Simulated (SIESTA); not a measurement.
## A short convergence ladder for BN (P6_3/mmc, 4 atoms in the cell)

```
BN
1.0
    1.24574    -2.15768     0.00000
    1.24574     2.15768     0.00000
    0.00000     0.00000     6.62670
B N
2 2
Cartesian
  1.24574   0.71923   1.65667
  1.24574  -0.71923   4.97002
  1.24574  -0.71923   1.65667
  1.24574   0.71923   4.97002
```

Base method: GGA PBE, numerical atomic orbitals DZP, PseudoDojo PBE standard norm-conserving potentials (rewritten from UPF to PSML) in SIESTA.

Base settings: XC.functional = GGA; XC.authors = PBE; potentials = PseudoDojo PBE standard; PAO.BasisSize = DZP; PAO.EnergyShift = 0.01 Ry; MeshCutoff = 350 Ry; kgrid.MonkhorstPack = 5 5 2; OccupationFunction = FD; ElectronicTemperature = 0.01 eV; MaxSCFIterations = 150.

Core times come from one kind of shared machine, to one figure; runs under 30 s give none.

**The force threshold of a relaxation**

On BN (P3m1, 4 atoms in the cell): one atom moved by 0.15 angstrom.

In this ladder: MD.TypeOfRun = CG; MD.Steps = 40.

The mesh stays at the base's, so the ladder's end is converged at best in this setting alone.

Only quantities that move along the ladder and can be compared are tabulated. At 0.03 eV/Ang the largest force left, 0.0347 eV/Å, lies slightly above the threshold, so that row isn't converged to 0.03 eV/Å by this measure.

| MD.MaxForceTol | free energy less the last step's (meV/atom) | largest force left (eV/Å) | relaxation steps | core time / last (rough) |
|---|---|---|---|---|
| 0.2 eV/Ang | 0.68 | 0.1578 | 2 | 0.2 |
| 0.1 eV/Ang | 0.48 | 0.0417 | 5 | 0.4 |
| 0.05 eV/Ang | 0.48 | 0.0417 | 5 | 0.4 |
| 0.03 eV/Ang | 0.21 | 0.0347 | 7 | 0.5 |
| 0.02 eV/Ang | 0.00 | 0.0069 | 12 | 0.9 |
| 0.01 eV/Ang | 0.00 | 0.0069 | 12 | 0.8 |
| 0.005 eV/Ang | 0.00 | 0.0022 | 14 | 1 |
| 0.002 eV/Ang | 0.00 | 0.0004 | 16 | 1 |
| 0.001 eV/Ang | 0.00 | 0.0004 | 16 | 1 |

Coarsest MD.MaxForceTol that holds the free energy within 0.1 meV/atom of the last step, with all finer ones: 0.02 eV/Ang; the step before is off by 0.21 meV/atom.

Coarsest MD.MaxForceTol that holds the largest force left within 0.01 eV/Å of the last step, with all finer ones: 0.02 eV/Ang; the step before is off by 0.034 eV/Å.

Two neighbours can agree and both be off: 0.1 eV/Ang and 0.05 eV/Ang differ by 0.00 meV/atom in the free energy, yet lie about 0.48 meV/atom from the last step. They agree because both runs stop after the same 5 relaxation steps, so their agreement is no sign of convergence.

On the base run: the starting cell has typed, rounded lattice constants, without a prior relaxation at this level. Its lattice was rescaled by up to half a per cent. Values carry the incompleteness of an atom-centred basis. In the base run, with a pressure of about 10 GPa the cell is away from its equilibrium volume at this level. A gap is left out here, as mesh or smearing make it unsure.
